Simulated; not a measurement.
**NaF: response to strain**

Base system: NaF in the rock salt structure (space group Fm-3m, No. 225; a = 4.701 Å). Axes: x, y, z lie along the cube axes.

Strains are applied to the cell and any free atomic positions relax; under biaxial strain the out-of-plane vector relaxes too.

Method: PBE, without spin-orbit coupling.

Notes on the quantities. energy relative to the base: free energy F; pressure: mean of the normal stresses, compression positive.

```tsv
variant	electron mass	energy relative to the base	pressure	out-of-plane strain	band gap
base	0.56 mₑ (at Γ)	0 meV/atom	0.00 GPa	–	6.09 eV
biaxial strain −2.08 %, plane normal [111], relaxed out of plane	0.56 mₑ (at Γ)	+3.3 meV/atom	1.34 GPa	+1.38 %	6.20 eV
biaxial strain −1.67 %, plane normal [111], relaxed out of plane	0.56 mₑ (at Γ)	(withheld)	1.06 GPa	+1.11 %	6.18 eV
biaxial strain −1.25 %, plane normal [111], relaxed out of plane	0.56 mₑ (at Γ)	+1.2 meV/atom	0.78 GPa	+0.83 %	6.15 eV
biaxial strain −0.83 %, plane normal [111], relaxed out of plane	0.56 mₑ (at Γ)	+0.5 meV/atom	0.51 GPa	+0.55 %	6.13 eV
biaxial strain −0.42 %, plane normal [111], relaxed out of plane	0.56 mₑ (at Γ)	+0.1 meV/atom	0.26 GPa	(withheld)	6.11 eV
biaxial strain +0.83 %, plane normal [111], relaxed out of plane	0.57 mₑ (at Γ)	+0.5 meV/atom	-0.48 GPa	-0.55 %	6.01 eV
biaxial strain +1.67 %, plane normal [111], relaxed out of plane	0.57 mₑ (at Γ)	+1.9 meV/atom	(withheld)	-1.12 %	5.93 eV
biaxial strain +2.08 %, plane normal [111], relaxed out of plane	0.57 mₑ (at Γ)	+3.0 meV/atom	-1.16 GPa	-1.39 %	5.89 eV
biaxial strain +2.50 %, plane normal [111], relaxed out of plane	0.57 mₑ (at Γ)	+4.3 meV/atom	-1.37 GPa	-1.68 %	5.85 eV
```

Task: Complete the table.

Result: 
- biaxial strain −1.67 %, plane normal [111], relaxed out of plane, energy relative to the base: +2.1 meV/atom
- biaxial strain −0.42 %, plane normal [111], relaxed out of plane, out-of-plane strain: +0.27 %
- biaxial strain +1.67 %, plane normal [111], relaxed out of plane, pressure: -0.94 GPa

Masses are band curvatures over ±0.01 Å⁻¹ around the edge. Whether these cells are dynamically stable was not tested.
